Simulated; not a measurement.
Consider Au in the fcc (Cu type) structure (space group Fm-3m, No. 225; a = 4.158 Å; relaxed with 0.1 eV smearing). Axes: x, y, z lie along the cube axes.

Computed with PBE/PAW, no spin-orbit coupling, earlier PAW set.

Before the change:

| Item | Value |
|---|---|
| Pressure | 0.0 GPa |

Modification: tensile biaxial strain of 1.07 % in the plane normal to [001], as in epitaxy on a mismatched substrate; the out-of-plane cell vector and the atoms relax.

### Question
How does this affect the pressure, ratio −ε⊥/ε∥ and energy relative to the base?

### Answer
The pressure (mean of the normal stresses, compression positive) goes from zero to -0.3 GPa; the ratio −ε⊥/ε∥ comes out as 1.77; the energy grows by 0.5 meV/atom.

Whether these cells are dynamically stable was not tested.
